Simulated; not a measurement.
An input (PBEsol (PAW, no spin-orbit coupling)):

Input:
```yaml
crystal:
  lattice:
    - [0.0684327887, 3.4216394354, 3.4216394354]
    - [3.4216394354, 0.0684327887, 3.4216394354]
    - [3.4900722241, 3.4900722241, 0]
  atoms:
    - { symbol: Rb, position: [0, 0, 0] }
    - { symbol: Br, position: [0.5, 0.5, 0.5] }
basis: { ecutwfc: 420, ecutrho_ratio: 4, xc_grid: 2, fft_grid_basis: typed }
kpoints: { mp_grid: { grid: [8, 8, 8] } }
hamiltonian:
  xc: pbesol
  dispersion: none
  pseudopotentials: { kind: paw }
scf: { occupations: { method: fermi_dirac, width: 0.05 }, convergence: { dr2_threshold: 0.0000000002 } }
relax: { f_tol: 0.005, max_steps: 50 }
output: { forces: true, stress: true }
checkpoint: { write: state.ck, write_every: 1000 }
```

Task: Which symmetry and how many k-points will the program report, and about how many plane waves at Γ?

Result: Space group Immm (ITA 71) with 8 operations, k-points 95 of 512, and 1537 plane waves at Γ.

The cells carry an imposed strain or load. No phonon test of stability was made. The cell was made from RbBr in the rock salt structure (space group Fm-3m, No. 225) by this change: tensor shear ε_xy = +2.00 %.
